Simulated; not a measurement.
Mg$_{2}$La (Fd-3m), PBEsol, DFPT electron-phonon coupling, linearised Boltzmann equation: phonon-limited resistivity 64.5 μΩ·cm at 300 K, 85.9 μΩ·cm at 400 K, Drude plasma energy 3.50 eV.

Problem. Estimate the electronic thermal conductivity at 300 K by the Wiedemann-Franz law (L₀ = 2.44×10⁻⁸ W·Ω/K²).

Solution. L₀T/ρ = 2.44×10⁻⁸ × 300/(64.5×10⁻⁸) = 11.3 W/(m·K). Inelastic scattering puts the true Lorenz number somewhat under L₀ near and below the Debye temperature.

Problem. What is the classical skin depth at 100 GHz (nonmagnetic, μ₀ = 1.257×10⁻⁶ H/m)?

Solution. δ = √(ρ/(π f μ₀)) = 1280 nm.

Problem. What temperature coefficient of resistance follows, and how does it compare with 1/T?

Solution. (ρ₄₀₀ − ρ₃₀₀)/(100 K × ρ₃₀₀) = 3.32×10⁻³ K⁻¹, against 1/T = 3.33×10⁻³ K⁻¹ for a resistivity proportional to T. Impurities would add a constant and lower it.

A metal at this level (no band gap). Only scattering by harmonic phonons is included (no impurities, grain boundaries, electron-electron scattering or thermal expansion). Spin-orbit coupling is left out. The run warned that the eigensolver left some states short of its tolerance. Halving the electron mesh (16x16x16) moves the resistivity by up to 1 % at 300 K. Smearing 0.20 eV; phonons on a 3x3x3 q mesh, which this run doesn't test.

Formula and space group known from diffraction (Crystallography Open Database), not checked to be the room-temperature form: Mg2La (Fd-3m).
